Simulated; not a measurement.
Here is the system:

```xyz
2
Lattice="3.7039 0.0000 0.0000 1.8519 3.2076 0.0000 1.8519 -1.0692 2.9842" Properties=species:S:1:pos:R:3 pbc="T T T"
Sr     0.0000     0.0000     0.0000
O      1.8519     1.0692     1.4921
```

No spin polarisation.

The values are results of an electronic-structure code, PBE, PAW, cutoff 420 eV, no spin-orbit coupling, not measurements. k-mesh 11×11×11 (Γ-centred); smearing 0.05 eV (Fermi–Dirac).

### Question
Predict the band gap, smallest direct gap and valence-band top at Γ.

### Answer
The band gap is 3.31 eV, the smallest direct gap comes out as 3.42 eV and the valence-band top at Γ (three highest levels, from the VBM) is 0.00, -0.03, -0.03 eV.

The cells carry an imposed strain or load. No phonon test of stability was made. The cell was made from SrO in the rock salt structure (space group Fm-3m, No. 225) by this change: biaxial strain +0.83 %, plane normal [111], relaxed out of plane.
